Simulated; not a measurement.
**ZrS2: energy against strain**

ZrS2 (1T layered, P-3m1, 20.475 Å³/atom at rest, c along z) under a strain ε along c (axis z), the other axes held. PBEsol-D3(BJ) in a plane-wave DFT program (PAW, default set), 420 eV, 11×11×6 Γ-centred mesh, Fermi-Dirac smearing 0.05 eV; ions are relaxed within the symmetry of each cell.

Here s stands for strain and y for E less E0.

```
strain (%)  E less E0 (meV/atom)
----------  --------------------
-1.50                       1.13
-1.00                       0.49
-0.50                       0.12
0.00                        0.00
0.50                        0.10
1.00                        0.42
1.50                        0.92
3.00                           ?
```

The 7 complete rows are fitted with a parabola, y against s. Least squares gives y = -0.002 - 0.0564·s + 0.4567·s². Residuals (row less fit): 0.020, -0.021, -0.020, 0.002, 0.016, 0.022, -0.021; standard error 0.025 (degrees of freedom: 4). Twice the quadratic coefficient over the volume, 2 × 0.4567 meV × 10⁴ × 0.1602 / 20.475 Å³, is the elastic constant C33 = 71 ± 1.7 GPa.

**Question.** Estimate the missing y (s = 3.00); what did the run itself give?

**Answer.** y = -0.002 - 0.0564 × 3.0 + 0.4567 × 3.0² = 3.939 meV/atom. The calculation gives 3.43 meV/atom, 0.509 meV/atom below the prediction (14.8 % of the range of y once this row is filled in). The row lies outside the fitted rows, so this is an extrapolation. From the scatter of the fitted rows alone, a prediction at this place has a standard error of 0.094 meV/atom, so the miss is 5.4 times that.

One order more, fitted to all 13 runs of the series, follows each within 0.01, so the miss is the next term of a smooth law. Rows are the converged runs of the series near zero and its far end; series whose fitted rows scatter by over a few per cent of the range, as at a crossing or softening among them, aren't shown in this form. Most that stay on the fit to the last digits aren't either.
